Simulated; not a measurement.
Registries of Sc-slab on MoS2 (MoS2 trigonal-prismatic (1H); layers strained to one cell); energies are over the lowest registry tried, which need not be among these:

A. parallel, shifted by (2/3,1/3), started at 2.9 Å; facing Sc over the empty hollow (neither Mo nor S below), second Sc layer over Mo
B. antiparallel, shifted by (2/3,1/3), started at 2.9 Å; facing Sc over Mo, second Sc layer over the empty hollow
C. parallel, no shift, started at 2.9 Å; facing Sc over Mo, second Sc layer over S

These are PBE+D3(BJ) (plane waves to 420 eV, PAW) values and carry that method's errors. Spin–orbit coupling is left out; the runs are not spin-polarised. A dipole correction is on.

**Question.** Order them by energy over the lowest registry, lowest first.

**Answer.** C (0.0 meV/Å²), B (1.2 meV/Å²), A (61.3 meV/Å²)
